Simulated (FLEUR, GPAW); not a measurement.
A FLEUR input for a self-consistent single point of NiAl (P1, 2 atoms in the cell) (DFT, PBE, all-electron FLAPW (FLEUR), scalar-relativistic valence):

Input of the input generator:

```
NiAl crystal
&input film=f /
5.4613085002 0.0000000000 0.0000000000
0.0000000000 5.4613085002 0.0000000000
0.0000000000 0.0000000000 5.4613085002
1.0
1.0 1.0 1.0

2
13 0.5094270000 0.4974400000 0.5052450000
28 -0.0094270000 0.0025600000 -0.0052450000

&comp jspins=1 /
&kpt div1=9 div2=9 div3=9 /
&end /
```

```xml
<?xml version="1.0" encoding="UTF-8" standalone="no"?>
<fleurInput fleurInputVersion="0.39">
   <comment>
      NiAl crystal                                                                                        
   </comment>
   <calculationSetup>
      <cutoffs Kmax="4.6" Gmax="18.4" GmaxXC="18.4" numbands="0"/>
      <scfLoop itmax="80" minDistance="0.00001" maxIterBroyd="99" imix="Anderson" alpha="0.05" precondParam="0.0" spinf="2.0"/>
      <coreElectrons ctail="T" frcor="F" kcrel="0" coretail_lmax="0"/>
      <xcFunctional name="pbe" relativisticCorrections="F"/>
      <magnetism jspins="1"/>
      <soc l_soc="F" theta="0.0" phi="0.0" spav="F"/>
      <expertModes spex="0" secvar="F"/>
      <geometryOptimization l_f="T" forcealpha="1.0" forcemix="BFGS" epsdisp="0.00001" epsforce="0.00001"/>
      <ldaU l_linMix="F" mixParam="0.05" spinf="1.0"/>
   </calculationSetup>
   <cell>
      <bzIntegration valenceElectrons="19.0" mode="gauss" fermiSmearingEnergy="0.00499791">
         <kPointListSelection listName="default-1"/>
         <!-- k-points included here -->
         <xi:include xmlns:xi="http://www.w3.org/2001/XInclude" href="kpts.xml"> </xi:include>
      </bzIntegration>
      <!-- symmetry operations included here -->
      <xi:include xmlns:xi="http://www.w3.org/2001/XInclude" href="sym.xml"> </xi:include>
      <bulkLattice scale="1.0">
         <bravaisMatrix>
            <row-1>    5.4613085002000004     0.0000000000000000     0.0000000000000000</row-1>
            <row-2>    0.0000000000000000     5.4613085002000004     0.0000000000000000</row-2>
            <row-3>    0.0000000000000000     0.0000000000000000     5.4613085002000004</row-3>
         </bravaisMatrix>
      </bulkLattice>
   </cell>
   <atomSpecies>
      <species name="Aluminum (Al)" element="Al" atomicNumber="13">
         <mtSphere radius="1.74" gridPoints="603" logIncrement="0.019"/>
         <atomicCutoffs lmax="8" lnonsphr="6"/>
         <electronConfig flipSpins="F">
            <coreConfig>(1s1/2) (2s1/2) (2p1/2) (2p3/2)</coreConfig>
            <valenceConfig>(3s1/2) (3p1/2) (3p3/2)</valenceConfig>
            <stateOccupation state="(3p1/2)" spinUp="0.1666666666667" spinDown="0.1666666666667"/>
            <stateOccupation state="(3p3/2)" spinUp="0.3333333333333" spinDown="0.3333333333333"/>
         </electronConfig>
         <energyParameters s="3" p="3" d="3" f="4"/>
      </species>
      <species name="Nickel (Ni)" element="Ni" atomicNumber="28">
         <mtSphere radius="2.55" gridPoints="879" logIncrement="0.014"/>
         <atomicCutoffs lmax="10" lnonsphr="8"/>
         <electronConfig flipSpins="F">
            <coreConfig>(1s1/2) (2s1/2) (2p1/2) (2p3/2) (3s1/2)</coreConfig>
            <valenceConfig>(3p1/2) (3p3/2) (4s1/2) (3d3/2) (3d5/2)</valenceConfig>
            <stateOccupation state="(3d3/2)" spinUp="1.6" spinDown="1.6"/>
            <stateOccupation state="(3d5/2)" spinUp="2.4" spinDown="2.4"/>
         </electronConfig>
         <energyParameters s="4" p="4" d="3" f="4"/>
         <lo type="SCLO" l="1" n="3" eDeriv="0"/>
      </species>
   </atomSpecies>
   <atomGroups>
      <atomGroup species="Aluminum (Al)">
         <relPos label="                   1">-.4905730000 .4974400000 -.4947550000</relPos>
         <force calculate="T" relaxXYZ="TTT"/>
      </atomGroup>
      <atomGroup species="Nickel (Ni)">
         <relPos label="                   2">-.0094270000 .0025600000 -.0052450000</relPos>
         <force calculate="T" relaxXYZ="TTT"/>
      </atomGroup>
   </atomGroups>
   <output dos="F" band="F" slice="F">
      <checks vchk="F" cdinf="F"/>
      <bandDOS minEnergy="-.5*Htr" maxEnergy="0.5*Htr" sigma="0.015" storeEVData="T"/>
      <vacuumDOS vacdos="F" integ="F" star="F" nstars="0" locx1="0.0" locy1="0.0" locx2="0.0" locy2="0.0" nstm="0" tworkf="0.0"/>
      <unfoldingBand unfoldBand="F" supercellX="1" supercellY="1" supercellZ="1"/>
      <plotting iplot="0" polar="F">
         <plot TwoD="T" vec1="  1.0  0.0  0.0" vec2="  0.0  1.0  0.0" vec3="  0.0  0.0  1.0" zero="  0.0  0.0  0.0" file="plot"/>
      </plotting>
      <chargeDensitySlicing numkpt="0" minEigenval="0.0" maxEigenval="0.0" nnne="0" pallst="F"/>
      <specialOutput eonly="F"/>
      <magneticCircularDichroism mcd="F" energyLo="-10.0" energyUp="0.0"/>
   </output>
  <!-- We include the file relax.xml here to enable relaxations (see documentation) -->
  <xi:include xmlns:xi="http://www.w3.org/2001/XInclude" href="relax.xml"> <xi:fallback/> </xi:include>
</fleurInput>
```

Write the same calculation as an input for GPAW.

This is the input that was run; spellings and numerical settings could be chosen otherwise.

```python
from ase import Atoms
from ase.units import GPa
from gpaw import GPAW, PW

atoms = Atoms(['Al', 'Ni'],
              cell=[[2.890000, 0.000000, 0.000000],
                    [0.000000, 2.890000, 0.000000],
                    [0.000000, 0.000000, 2.890000]],
              scaled_positions=[[0.509427, 0.497440, 0.505245],
                                [-0.009427, 0.002560, -0.005245]],
              pbc=True)

calc = GPAW(mode=PW(850),
            xc='PBE',
            kpts=(9, 9, 9),
            occupations={'name': 'methfessel-paxton', 'width': 0.136, 'order': 0},
            nbands=-8,
            convergence={'density': 1e-05, 'energy': 1e-05},
            symmetry={'symmorphic': False, 'tolerance': 0.0005},
            maxiter=120)

atoms.calc = calc

energy = atoms.get_potential_energy()
print('Energy (eV):', round(energy, 6))
forces = atoms.get_forces()
print('Forces (eV/Ang):')
print(forces.round(5))
stress = atoms.get_stress()
print('Stress (GPa, Voigt):', (stress / GPa).round(4))
```

Basis settings and potentials, where a program has them, do not carry over. This input uses DFT PBE, plane waves, GPAW PAW datasets PBE (gpaw-data 1.0.1).

The starting cell has typed, rounded lattice constants, without a prior relaxation at this level. For this run, on top of that: atoms moved at random.
